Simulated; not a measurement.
## Eu, element substitutions

Start from Eu in the bcc (W type) structure (space group Im-3m, No. 229; ferromagnetic).

Space group Im-3m (No. 229); a = b = c = 4.233 Å, α = β = γ = 90.00°

```tsv
atom	site	symmetry	x	y	z
Eu	2a	m-3m	0.0000	0.0000	0.0000
```
(The calculation used a cell of 1 atom; values per cell refer to that cell.)

Each row replaces one element on all its sites; cell and atoms are relaxed.

Level of theory: PBEsol (PAW, no spin-orbit coupling), earlier PAW set.

```json
[
 {"change": "base", "shortest interatomic distance": "3.666 Å", "density": "6.65 g/cm³"},
 {"change": "Eu → Y", "shortest interatomic distance": "3.441 Å", "density": "4.71 g/cm³"},
 {"change": "Eu → Ba", "shortest interatomic distance": "4.228 Å", "density": "3.92 g/cm³"},
 {"change": "Eu → Be", "shortest interatomic distance": "2.158 Å", "density": "1.93 g/cm³"},
 {"change": "Eu → Zn", "shortest interatomic distance": "2.648 Å", "density": "7.60 g/cm³"}
]
```

Other magnetic orders, which the real material may have, were not ruled out. The state of the 4f shell was not checked for lower solutions. Whether these cells are dynamically stable was not tested. At ambient pressure, Y takes this bcc form only at high temperature, and is hcp at room temperature. For Be and Zn in this form, whether it has been made was not checked. Spin-polarised in the final run: base; the other runs are not. Y has a high density of states at the Fermi level and may be magnetic at this level. This is not the structure that Be has at room temperature and ambient pressure. This is not the structure that Zn has at room temperature and ambient pressure.
